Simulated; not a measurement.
The parent structure is WSe₂ in the 2H-MoS2 type structure (space group P6_3/mmc, No. 194; layered, stacked along the Cartesian z axis).

```yaml
crystal:
  lattice:
    - [3.29989, 0.00000, 0.00000]
    - [-1.64994, 2.85779, 0.00000]
    - [0.00000, 0.00000, 13.15129]
  atoms:
    - { symbol: W, position: [0.33333, 0.66667, 0.25000] }
    - { symbol: W, position: [0.66667, 0.33333, 0.75000] }
    - { symbol: Se, position: [0.33333, 0.66667, 0.62336] }
    - { symbol: Se, position: [0.66667, 0.33333, 0.12336] }
    - { symbol: Se, position: [0.66667, 0.33333, 0.37664] }
    - { symbol: Se, position: [0.33333, 0.66667, 0.87664] }
```

Computed with r2SCAN+rVV10 (plane waves to 500 eV, PAW, no SOC).

Free-standing slabs (3 atom(s) a layer) normal to the stacking axis with 15 Å of vacuum; in-plane cell relaxed.

One change was made to it. Results:

```json
[
 {"quantity": "band gap", "base": "1.12 eV", "after": "1.25 eV"},
 {"quantity": "gap character", "base": "–", "after": "indirect, Γ → K–Γ (45 % along)"},
 {"quantity": "excess energy per area of both faces (slab less bulk energy over the cell's area: twice a surface energy)", "base": "–", "after": "0.39 J/m²"},
 {"quantity": "hole mass (in plane)", "base": "–", "after": "0.87 mₑ (at Γ)"}
]
```

Task: What was done to the base?
A) 4 layers
B) 3 layers
C) 1 layer

Result: A, 4 layers. For comparison, the band gap in the other runs: 1 layer gives 1.70 eV; 3 layers gives 1.33 eV.

The excess energy carries the mismatch between the slab's and the bulk's meshes. Spin-orbit coupling, missing from the scalar runs, can matter with W. Masses are band curvatures over ±0.01 Å⁻¹ around the edge. No phonon test of stability was made. k-point labels follow each cell's own Brillouin zone.

The program is a code for electronic structure.
